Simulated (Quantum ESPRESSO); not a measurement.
Input and output of a self-consistent single point for MgH2 (Cmm2, 6 atoms in the cell) (Quantum ESPRESSO).

Method of the run: PBE, GBRV 1.5 ultrasoft (PBE) pseudopotentials (plane waves; Quantum ESPRESSO).

```xyz
6
Lattice="4.5336 0.0000 0.0000 0.0000 4.5336 0.0000 0.0000 0.0000 3.0291" Properties=species:S:1:pos:R:3 pbc="T T T"
Mg     0.0000     0.0000     0.0500
Mg     2.2668     2.2668     1.5145
H      1.3782     1.3782     0.0000
H      3.6450     0.8886     1.5145
H      0.8886     3.6450     1.5145
H      3.1554     3.1554     0.0000
```

Reference input (self-consistent single point, DFT, PBE, plane waves, GBRV 1.5 ultrasoft (PBE) pseudopotentials): ecutwfc = 40 Ry; ecutrho = 200 Ry; occupations = smearing; smearing = fermi-dirac; degauss = 0.000734986 Ry; potentials = {Mg: mg_pbe_v1.4.uspp.F.UPF, H: h_pbe_v1.4.uspp.F.UPF}; K_POINTS = automatic 3 3 5 0 0 0; conv_thr = 1e-10 Ry. This run's input differs from it in these lines:

```diff
@@ -37,3 +37,3 @@
 K_POINTS automatic
-3 3 5  0 0 0
+9 9 13  0 0 0
```

The program printed (abridged):

```
     Self-consistent Calculation

     iteration #  1     ecut=    40.00 Ry     beta= 0.70

---- Real-time Memory Report at c_bands before calling an iterative solver
           130 MiB given to the printing process from OS
           100 MiB allocation reported by mallinfo(arena+hblkhd)
------------------

     total energy              =    -255.29572457 Ry
     estimated scf accuracy    <       0.55439604 Ry

     iteration #  2     ecut=    40.00 Ry     beta= 0.70

---- Real-time Memory Report at c_bands before calling an iterative solver
           199 MiB given to the printing process from OS
   [... lines left out ...]

---- Real-time Memory Report at c_bands before calling an iterative solver
           201 MiB given to the printing process from OS
           111 MiB allocation reported by mallinfo(arena+hblkhd)
------------------

     total energy              =    -255.39308742 Ry
     estimated scf accuracy    <          4.0E-10 Ry

     iteration #  8     ecut=    40.00 Ry     beta= 0.70

---- Real-time Memory Report at c_bands before calling an iterative solver
           202 MiB given to the printing process from OS
           111 MiB allocation reported by mallinfo(arena+hblkhd)
------------------
     End of self-consistent calculation

     the Fermi energy is     1.9807 ev

!    total energy              =    -255.39308742 Ry
     estimated scf accuracy    <          8.8E-12 Ry
     smearing contrib. (-TS)   =       0.00000000 Ry
     internal energy E=F+TS    =    -255.39308742 Ry

     convergence has been achieved in   8 iterations

     Forces acting on atoms (cartesian axes, Ry/au):

     atom    1 type  1   force =     0.00000000    0.00000000   -0.00923316
     atom    2 type  1   force =     0.00000000    0.00000000    0.00011884
     atom    3 type  2   force =     0.00046844    0.00046844    0.00033560
     atom    4 type  2   force =     0.00018773   -0.00018773    0.00422156
     atom    5 type  2   force =    -0.00018773    0.00018773    0.00422156
     atom    6 type  2   force =    -0.00046844   -0.00046844    0.00033560

     Total force =     0.011052     Total SCF correction =     0.000002

          total   stress  (Ry/bohr**3)                   (kbar)     P=       -6.30
  -0.00003457  -0.00000255   0.00000000           -5.09       -0.38        0.00
  -0.00000255  -0.00003457   0.00000000           -0.38       -5.09        0.00
   0.00000000   0.00000000  -0.00005924            0.00        0.00       -8.72

   JOB DONE.
```

The run converged in 8 iterations. Against the reference run the free energy falls by 1.1 meV/atom, the pressure hardly changes (-0.59 to -0.63 GPa), the largest force stays at 0.237 eV/Å and the gap on the mesh goes from 4.171 to 3.791 eV.

The starting cell has typed, rounded lattice constants, without a prior relaxation at this level. Its lattice was rescaled by up to half a per cent. One atom was moved a little off its site on purpose. Another mesh or the band path of this cell gives a smaller gap, so this value is not converged in the mesh.

Cost on one core of a shared machine: roughly 80 s.
